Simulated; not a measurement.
```yaml
crystal:
  lattice:
    - [3.51016, 0.00000, 0.00000]
    - [-1.75508, 3.03989, 0.00000]
    - [0.00000, 0.00000, 48.50000]
  atoms:
    - { symbol: Te, position: [0.66667, 0.33333, 0.14943] }
    - { symbol: W, position: [0.33333, 0.66667, 0.18702] }
    - { symbol: Te, position: [0.66667, 0.33333, 0.22462] }
    - { symbol: Te, position: [0.66667, 0.33333, 0.30598] }
    - { symbol: W, position: [0.00000, 0.00000, 0.34356] }
    - { symbol: Te, position: [0.66667, 0.33333, 0.38114] }
    - { symbol: Te, position: [0.66667, 0.33333, 0.46242] }
    - { symbol: W, position: [0.33333, 0.66667, 0.50000] }
    - { symbol: Te, position: [0.66667, 0.33333, 0.53757] }
    - { symbol: Te, position: [0.66667, 0.33333, 0.61886] }
    - { symbol: W, position: [0.00000, 0.00000, 0.65644] }
    - { symbol: Te, position: [0.66667, 0.33333, 0.69402] }
    - { symbol: Te, position: [0.66667, 0.33333, 0.77539] }
    - { symbol: W, position: [0.33333, 0.66667, 0.81298] }
    - { symbol: Te, position: [0.66667, 0.33333, 0.85057] }
```

Level of theory: PBE+D3(BJ) (plane waves to 420 eV, PAW). No spin–orbit coupling; with elements this heavy it can move edges by tenths of an eV. Its k-point mesh 9×9×1, Fermi–Dirac width 0.01 eV. A dipole correction is on.

### Question
Name the layers and their stacking, and give its gap.

### Answer
5 layers of WTe2, started at antiparallel, shifted by (1/3,2/3) (WTe2 trigonal-prismatic (1H), a metastable form; facing Te atop Te, which symmetry holds and which is mostly a maximum against sliding).
- step of the vacuum level across the stack (top less bottom) = 0.00 eV
- PBE gap over the mesh and listed points off it = 1.08 eV, indirect (lowest direct gap 1.19 eV)
- valence and conduction edges under the vacuum level of the lower face = 4.65 and 3.57 eV
